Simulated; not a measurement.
## PBE-D3(BJ) against r2SCAN+rVV10: Ba2HfO4, pressure −2 GPa

Base system: Ba2HfO4 (space group I4/mmm, No. 139; a = 4.173 Å, c = 13.431 Å; a cell from a computed database, its experimental status unchecked).

(Cell as relaxed with PBE-D3(BJ).)

Levels (PAW, earlier PAW set): PBE-D3(BJ) (420 eV, without spin-orbit coupling); r2SCAN+rVV10 (500 eV, without spin-orbit coupling).

Each level relaxes its own structure.

```csv
base,PBE-D3(BJ),r2SCAN+rVV10
volume per atom,16.70 Å³,16.54 Å³
lattice parameter a,4.173 Å,4.151 Å
band gap,3.47 eV,3.76 eV
```

It is then changed as follows: hydrostatic tension (pressure −2 GPa).

```
quantity         PBE-D3(BJ)  r2SCAN+rVV10
---------------  ----------  ------------
c/a ratio             3.222         3.240
band gap            3.49 eV       3.78 eV
volume per atom    17.01 Å³      16.82 Å³
```

PBE-D3(BJ)'s c/a ratio lies 0.018 below r2SCAN+rVV10's; PBE-D3(BJ)'s band gap lies 0.29 eV below r2SCAN+rVV10's; PBE-D3(BJ)'s volume per atom lies 0.19 Å³ above r2SCAN+rVV10's (1.2 %). Neither level is exact; r2SCAN+rVV10 is the comparison here, not a measurement.

With Hf present, leaving out spin-orbit coupling can change the band edges. Load acts through the strain it causes; cell and atoms are relaxed under it. Whether these cells are dynamically stable was not tested.
